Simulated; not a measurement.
Worked example: self-consistent single point of a (100) slab of MgF2 (cut from a parent of space group no. 58; 12 atoms in the cell).

Method of the run: PBEsol, default PAW files made with PBE (plane waves).

The change in words: vacuum of 6 angstrom (first run: 14 Å); efield.axis: default → 3; efield.dipole_correction: default → true. Reference geometry:
```xyz
12
Lattice="4.7586 0.0000 0.0000 0.0000 3.1078 0.0000 0.0000 0.0000 23.0000" Properties=species:S:1:pos:R:3 pbc="T T T"
Mg     2.3793     1.5539     7.9996
Mg     0.0000     0.0000    10.3332
F      0.8557     1.5539     9.3336
F      3.9029     1.5539    11.3328
F      1.5236     0.0000     7.0000
F      3.2350     0.0000     8.9992
Mg     2.3793     1.5539    12.6668
Mg     0.0000     0.0000    15.0004
F      0.8557     1.5539    14.0008
F      3.9029     1.5539    16.0000
F      1.5236     0.0000    11.6672
F      3.2350     0.0000    13.6664
```

Reference input (self-consistent single point, DFT, PBEsol, plane waves, default PAW files made with PBE): basis.ecutwfc = 30.9 Ry; kpoints.mp_grid.grid = 3 5 1; hamiltonian.xc = pbesol; hamiltonian.pseudopotentials = {kind: paw} (the program's default PAW files); scf.occupations.method = fermi_dirac; scf.occupations.width = 0.0037 Ry. This run's input differs from it in these lines:

Input:
```diff
@@ -5,16 +5,16 @@
     - [0.000000, 3.107792, 0.000000]
-    - [0.000000, 0.000000, 22.999992]
+    - [0.000000, 0.000000, 14.999989]
   atoms:
-    - { symbol: Mg, position: [0.500000, 0.500000, 0.347809] }
-    - { symbol: Mg, position: [0.000000, 0.000000, 0.449270] }
-    - { symbol: F, position: [0.179820, 0.500000, 0.405809] }
-    - { symbol: F, position: [0.820180, 0.500000, 0.492730] }
-    - { symbol: F, position: [0.320180, 0.000000, 0.304348] }
-    - { symbol: F, position: [0.679820, 0.000000, 0.391270] }
-    - { symbol: Mg, position: [0.500000, 0.500000, 0.550730] }
-    - { symbol: Mg, position: [0.000000, 0.000000, 0.652191] }
-    - { symbol: F, position: [0.179820, 0.500000, 0.608730] }
-    - { symbol: F, position: [0.820180, 0.500000, 0.695652] }
-    - { symbol: F, position: [0.320180, 0.000000, 0.507270] }
-    - { symbol: F, position: [0.679820, 0.000000, 0.594191] }
+    - { symbol: Mg, position: [0.500000, 0.500000, 0.266640] }
+    - { symbol: Mg, position: [0.000000, 0.000000, 0.422214] }
+    - { symbol: F, position: [0.179820, 0.500000, 0.355574] }
+    - { symbol: F, position: [0.820180, 0.500000, 0.488853] }
+    - { symbol: F, position: [0.320180, 0.000000, 0.200000] }
+    - { symbol: F, position: [0.679820, 0.000000, 0.333281] }
+    - { symbol: Mg, position: [0.500000, 0.500000, 0.577786] }
+    - { symbol: Mg, position: [0.000000, 0.000000, 0.733360] }
+    - { symbol: F, position: [0.179820, 0.500000, 0.666719] }
+    - { symbol: F, position: [0.820180, 0.500000, 0.800000] }
+    - { symbol: F, position: [0.320180, 0.000000, 0.511147] }
+    - { symbol: F, position: [0.679820, 0.000000, 0.644426] }
 basis:
@@ -28,2 +28,5 @@
     kind: paw
+efield:
+  axis: 3
+  dipole_correction: true
 scf:
@@ -35,3 +38,2 @@
   eigenvalues: true
-  stress: true
```

Output (repeated stretches shortened):

```
SCF iter   1: F=—  HF=-14069.883723 eV  |F-HF|=—  |Δ(HF+E_count)|=         —  Δρ=1.01e-2  dr2=1.35e-1  ethr=1.77e-3  p=0.000 e·Å  D=9.92e-14 V/Å  ΔV_dip=-0.00 eV  dr2_dipole=5.84e-9  V_vac-E_F(+/−)=6.12/6.15 eV  ⟨swp⟩=7.0  Hψ=1551  notcnv=0  defer=4
all-band conjugate gradients solve this SCF's bands
efield: sawtooth ramp at fractional position 0.9500 (placed from the atoms, in the widest stretch of the axis that holds none …
   [... lines left out ...]
WARN: efield: at this solve's end the planar-averaged density reaches 6.53e-3 e/Å³ inside the ramp window [0.8833, 0.1167] (bound 1e-5 e/Å³) …
SCF 1 converged in 8 iterations: F = -14069.844047 eV  dr2 = 1.37e-8
Free energy (F): -14069.844047 eV
Internal energy: -14069.844047 eV  (E = F + TS)
E sigma→0 (E₀):  -14069.844047 eV
Fermi energy:    1.149652 eV
Dipole field:    D = -0.000000 V/Å  (p = -0.000000 e·Å, saw-weighted, corrected)
Work function:   Φ+ = withheld (plateau slope 6.6e-1 eV/Å)   Φ− = withheld (plateau slope 4.6e-1 eV/Å)
Levels:          The Fermi level and band energies are counted from a zero that moves with the ramp; work functions are not
Vacuum region:   at the solve's end the planar-averaged density reaches 6.53e-3 e/Å³ inside the ramp window [0.8833, 0.1167] (bound 1e-5 e/Å³)
--- Forces (eV/Å), atoms counted from 1 ---
  atom   1  Mg    -1.49822684     0.00000000    -0.34724131
  atom   2  Mg     0.13675790     0.00000000    -0.02283111
   [... lines left out ...]
  atom   6  F      0.27765258     0.00000000    -0.34013108
  atom   7  Mg     0.13675764     0.00000000     0.02282970
  atom   8  Mg    -1.49822666     0.00000000     0.34724164
  atom   9  F      0.27765273     0.00000000     0.34013090
  atom  10  F      1.20583304     0.00000000    -0.83826272
  atom  11  F     -0.00805414     0.00000000     0.14637213
  atom  12  F     -0.11397747     0.00000000    -0.28293245
```

The run converged in 8 iterations. Against the reference run the free energy hardly moves (within 1 meV/atom), the largest force hardly changes (1.539 to 1.538 eV/Å) and the gap on the mesh goes from 5.562 to 5.541 eV.

The starting cell comes from a database of computed structures (which also holds hypothetical and non-ambient phases and stackings), without a prior relaxation at this level. The slab is cut from that crystal, and its faces are unrelaxed. Its lattice was rescaled by up to half a per cent. Spin polarisation is off, though cut faces can carry moments; a gap of a slab can lie between surface states. Forces in this geometry exceed 1 eV/Å.
